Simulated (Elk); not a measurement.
Short convergence ladders for CuZn (P4mm, 2 atoms in the cell)

```
CELL_PARAMETERS angstrom
      2.94115     0.00000     0.00000
      0.00000     2.94115     0.00000
      0.00000     0.00000     2.94115
ATOMIC_POSITIONS crystal
  Zn 0.50000 0.50000 0.51700
  Cu 0.00000 0.00000 0.00000
```

Base method: PBE, all-electron FP-LAPW, Elk's shipped species files, APW+lo basis with extra local orbitals (Elk).

Base settings: xctype = 20; rgkmax = 7.5; swidth = 0.00367493 Ha; ngridk = 5 5 5; tforce = true; gmaxvr = 18 1/bohr; lmaxapw = 10; lmaxo = 8; nxlo = 2; lorbcnd = true.

Core times come from one kind of shared machine, to one figure; runs under 30 s give none.

**The k-point mesh**

The second cell is the first with its lattice scaled by 0.98.

Only quantities that move along the ladder and can be compared are tabulated.

```tsv
ngridk	free energy less the last step's (meV/atom)	energy of the compressed cell less the first (meV/atom)	core time / last (rough)
2 2 2	49.87	40.14	–
4 4 4	-26.17	32.72	0.3
5 5 5	4.37	28.58	0.4
7 7 7	-2.47	31.25	0.7
8 8 8	0.00	34.32	1
```

Coarsest ngridk that holds the free energy within 5 meV/atom of the last step, with all finer ones: 5 5 5, at about 0.4 of the last step's time; the step before is off by 26 meV/atom.

Coarsest ngridk that holds the energy of the compressed cell less the first within 2 meV/atom: not settled: the last two steps still differ by 3.1 meV/atom, over half the tolerance, so the ladder does not show it.

**Shifted k-point meshes**

In this ladder: vkloff = 0.5 0.5 0.5.

Only quantities that move along the ladder and can be compared are tabulated.

```csv
ngridk,free energy less the last step's (meV/atom),core time / last (rough)
2 2 2,1163.45,–
4 4 4,86.77,0.2
6 6 6,-35.54,0.4
10 10 10,0.00,1
```

Coarsest ngridk that holds the free energy within 5 meV/atom: not settled: the last two steps still differ by 36 meV/atom, over half the tolerance, so the ladder does not show it.

**The k-point mesh at a smearing width of 0.02 eV**

In this ladder: swidth = 0.000734986 Ha.

Only quantities that move along the ladder and can be compared are tabulated.

| ngridk | free energy less the last step's (meV/atom) |
|---|---|
| 4 4 4 | -29.64 |
| 6 6 6 | 37.45 |
| 8 8 8 | -7.34 |
| 10 10 10 | 0.00 |

Coarsest ngridk that holds the free energy within 5 meV/atom: not settled: the last two steps still differ by 7.3 meV/atom, over half the tolerance, so the ladder does not show it.

On the base run: the starting cell has typed, rounded lattice constants, without a prior relaxation at this level. Its lattice was rescaled by up to half a per cent. One atom was moved a little off its site on purpose. Spin polarisation is off. Values depend on the basis (sphere radii, cutoffs, local orbitals), which need not be converged. Without a gap this mesh is coarse (it stands for a supercell whose shortest vector is 15 Å).
